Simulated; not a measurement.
**How the volume per atom of WTe2 (model structure, started from the 2H-MoS2 type, P6₃/mmc, No. 194, 6 atoms in the cell) moves with the method**

No measured value is used here.

### Question
Put these levels in order of the volume per atom that they give for WTe2 (model structure, started from the 2H-MoS2 type, P6₃/mmc, No. 194, 6 atoms in the cell), smallest first: PBE, PBE-D3(BJ), PBEsol.

### Answer
PBE-D3(BJ) (24.28 Å³/atom), PBEsol (24.84 Å³/atom), PBE (28.06 Å³/atom)

Density-functional levels without +SOC have no spin–orbit coupling. PBE-D3(BJ): a distance lies near a switch of the dispersion term, which can move the cell. The program's density-functional and Hartree–Fock values are scalar-relativistic unless marked +SOC, with PAW data made under PBE.

A model structure was made by putting elements into a prototype or built by hand; it is no filed structure, need not be a known phase, and can be a saddle point held by its symmetry.
